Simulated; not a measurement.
# How the band gap of GeS2 (P4₂/nmc, No. 137, 6 atoms in the cell; start mp-1071032) moves with the method

No measured value is used here.

| level (code) | value (eV) |
|---|---|
| LDA | 0.83 (indirect) |
| PBEsol | 0.95 (indirect) |
| PBEsol+SOC | 0.95 (indirect) |
| dielectric-dependent PBEsol hybrid | 2.03 (indirect) |
| HSE06 | 2.18 (indirect) |
| HSE06+SOC | 2.18 (indirect) |
| PBE0 | 2.87 (indirect) |

Computed values are for a static lattice. Spin–orbit coupling is included only where a level's name says +SOC; with heavier elements it mostly lowers gaps and can invert bands.  Values are at the PBE-D3(BJ) cell. Cutoffs and k meshes differ between the levels. The program's density-functional and Hartree–Fock values are scalar-relativistic unless marked +SOC, with PAW data made under PBE.

A start named mp-… is a Materials Project structure, which need not be a measured phase.

The program is a first-principles code.
